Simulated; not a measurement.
GaP (I-4m2), PBE with spin-orbit coupling, rigid bands: Condition of this run: biaxial stress in (001) of -5.6 GPa (compression positive) (the target of the relaxation). band gap 0.86 eV, N_c = 1.15e19 cm⁻³ and N_v = 3.61e18 cm⁻³ at 300 K, conductivity masses along x (a = (0.00, 2.85, 2.60) Å; b = (2.85, 0.00, 2.60) Å; c = (2.85, 2.85, 0.00) Å) of 0.249 mₑ (electrons) and 0.433 mₑ (holes). Take k_BT = 0.02585 eV.

Task: A film of it is 5 nm thick, with its normal along the direction named. Estimate the confinement energies in an infinite well.

Result: ħ²π²/(2m t²) = 0.376 eV·nm²/(m/mₑ × t²) gives 60.4 meV for electrons and 34.7 meV for holes, so the gap would widen to about 0.96 eV. Finite barriers and nonparabolic bands lower this, and with several valleys or bands the heaviest mass along the normal sets the lowest level, not this average.

Task: Find the intrinsic carrier density and the intrinsic Fermi level.

Result: n_i = √(N_c N_v) exp(−E_g/2k_BT) = 6.44e18 × exp(−16.63) = 3.8e11 cm⁻³. The level lies (k_BT/2) ln(N_v/N_c) = -15 meV from mid-gap (positive towards the conduction band). Each 0.1 eV added to the gap lowers n_i by a factor of 6.9.

Task: What thermal injection velocity √(2k_BT/πm) limits a ballistic channel along the direction named?

Result: 1.08e7 cm/s for electrons and 8.18e6 cm/s for holes, a ratio of √(m_h/m_e) = 1.32, for dilute carriers.

Rigid, parabolic bands with the computed gap; masses take one relaxation time for all states. Geometry: cell and atoms relaxed with PBEsol.
